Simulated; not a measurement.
Te: element substitutions

Base system: Te (space group P3_121, No. 152; a = 4.521 Å, c = 5.955 Å; made of chains).

Each row replaces one element on all its sites; cell and atoms are relaxed.

The values are results of PBE, PAW, 420 eV (no SOC), earlier PAW set, not measurements.

| change | shortest interatomic distance | space group |
|---|---|---|
| base | 2.889 Å | P3_121 (No. 152) |
| Te → W | 2.744 Å | R-3m (No. 166) |
| Te → Sn | [?] | R-3m (No. 166) |
| Te → Pd | 2.788 Å | Fm-3m (No. 225) |
| Te → Ge | 2.712 Å | Pm-3m (No. 221) |

### Question
Complete the table.

### Answer

- Te → Sn, shortest interatomic distance: 3.088 Å

No phonon test of stability was made. As relaxed here, W, Sn and Ge are hypothetical phases, not in the database extracts checked. All final runs are without spin polarisation. No dispersion term is included, though the crystal is made of layers, chains or molecules, so its spacings can come out too wide.
